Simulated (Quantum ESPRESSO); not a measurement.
Habitual settings against a tight run: AsRu (Pnma, 8 atoms in the cell)

Self-consistent single point.

```
AsRu
1.0
    5.67418     0.00000     0.00000
    0.00000     3.30935     0.00000
    0.00000     0.00000     6.30500
As Ru
4 4
Cartesian
  3.95048   0.82734   0.44072
  1.72370   2.48201   5.86428
  4.56080   2.48201   3.59322
  1.11339   0.82734   2.71178
  2.80628   0.82734   4.44162
  2.86790   2.48201   1.86338
  0.03081   2.48201   1.28912
  5.64337   0.82734   5.01588
```
Moments meant for the start (each program seeds them in its own way; μB, in the order of the atoms As As As As Ru Ru Ru Ru): 0.0 0.0 0.0 0.0 2.0 2.0 2.0 2.0.

Level of theory: LDA (PZ), GBRV 1.5 ultrasoft (LDA) pseudopotentials (plane waves; Quantum ESPRESSO).

Base settings: ecutwfc = 40 Ry; ecutrho = 320 Ry; occupations = smearing; smearing = fermi-dirac; degauss = 0.0073499 Ry; nspin = 2; potentials = {As: as_lda_v1.uspp.F.UPF, Ru: ru_lda_v1.2.uspp.F.UPF}; K_POINTS = automatic 5 8 4 0 0 0; conv_thr = 1e-10 Ry; mixing_beta = 0.3.

Tight run (finer mesh or higher cutoff; not a proven limit): ecutwfc: 40 Ry → 56 Ry; ecutrho: 320 Ry → 448 Ry; conv_thr: 1e-10 Ry → 7.3e-11 Ry; K_POINTS: automatic 5 8 4 0 0 0 → automatic 7 11 6 0 0 0. It gave Fermi level (on the code's own zero) 16.60 eV; pressure -0.40 GPa; largest force (vector length) 0.252 eV/Å; size of the cell's spin moment 0.00 μB.

Quick runs, as changes from the base:
- A: the base itself
- B: ecutwfc: 40 Ry → 24 Ry; ecutrho: 320 Ry → 192 Ry; smearing: fermi-dirac → marzari-vanderbilt; degauss: 0.0073499 Ry → 0.019992 Ry; conv_thr: 1e-10 Ry → 7.3e-05 Ry; K_POINTS: automatic 5 8 4 0 0 0 → automatic 6 6 6 0 0 0
- C: ecutwfc: 40 Ry → 32 Ry; ecutrho: 320 Ry → 256 Ry; smearing: fermi-dirac → marzari-vanderbilt; degauss: 0.0073499 Ry → 0.0099958 Ry; conv_thr: 1e-10 Ry → 7.3e-05 Ry; K_POINTS: automatic 5 8 4 0 0 0 → automatic 6 6 6 0 0 0

Energies are extrapolated to zero smearing width, which holds to low order in the width alone (under cold and Methfessel-Paxton smearing the free energy itself is taken).

The count of work is k-points × plane waves × bands × iterations; it is no time. Core times come from one kind of shared machine and are given to one figure; runs under 30 s give none.

The starting cell comes from a database of computed structures (which also holds hypothetical and non-ambient phases and stackings), without a prior relaxation at this level. Its lattice was rescaled by a random factor within 2.5 % of one. The starting moments vanished in the tight run and in A and B, which ended non-magnetic. C stopped at its loose conv_thr with a net moment of 0.55 μB still in the cell, so its moment isn't that of a tightly converged state.

```tsv
run	energy less tight (meV/atom)	largest miss in a force vector (eV/Å)	size of the net moment less tight (μB/atom)	count of work / tight	core time / tight (rough)
A	3.7	0.005	0.00	0.28	0.3
B	859.9	0.096	0.00	0.11	0.10
C	27.0	0.024	0.07	0.15	0.1
```

Among the runs at the tight run's level, the energy misses run from 3.7 to 859.9 meV/atom.

Left out of this page: 3 runs of the series outside the window shown, repeating another row's setting, or not comparable.
